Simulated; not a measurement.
Data:

```
CELL_PARAMETERS angstrom
      4.67055     0.00000     0.00000
     -2.33528     4.04482     0.00000
      0.00000     0.00000     7.65070
ATOMIC_POSITIONS crystal
  Cd 0.33333 0.66667 0.00005
  Cd 0.66667 0.33333 0.50005
  Te 0.33333 0.66667 0.37495
  Te 0.66667 0.33333 0.87495
```

All values below come from PBEsol with spin-orbit coupling, rigid bands (plane waves, PAW). Condition of this run: hydrostatic pressure -2 GPa (the target of the relaxation). Geometry: cell and atoms relaxed with PBEsol, then loaded as said.

Predict the hole conductivity mass (n e² τ/σ) at 300 K, by direction if it differs.

0.65 (x), 0.65 (y), 0.92 (z) mₑ.

And the band gap?

0.26 eV at this level; semilocal functionals usually fall short of the measured gap.

Rigid bands, one relaxation time for all states, no polarons.

CdTe under load (space group P6_3mc) is not the form stable at room temperature and pressure; it is a metastable, high-pressure, high- or low-temperature or hypothetical form.
